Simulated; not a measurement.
System: cubic perovskite CsSnI3 (cubic high-temperature phase). Method: r²SCAN (PAW).

Run with plane-wave cutoff 600 eV, 4×4×4 k mesh, finite displacements, scalar-relativistic PAW data made under PBE.

The cell has the measured lattice: a = b = c = 6.2190 Å, α = β = γ = 90.00°.

What does this level give for the electronic dielectric constant ε∞?


- electronic dielectric constant ε∞: 8.23

Note: the run finds an imaginary mode (33i cm⁻¹), so the cell is a saddle point at this level; the cell isn't this level's own, so it is under some stress, which shifts stiffness and frequencies.

Spin–orbit coupling is not included.

It cost very roughly 9 core-minutes of CPU time.
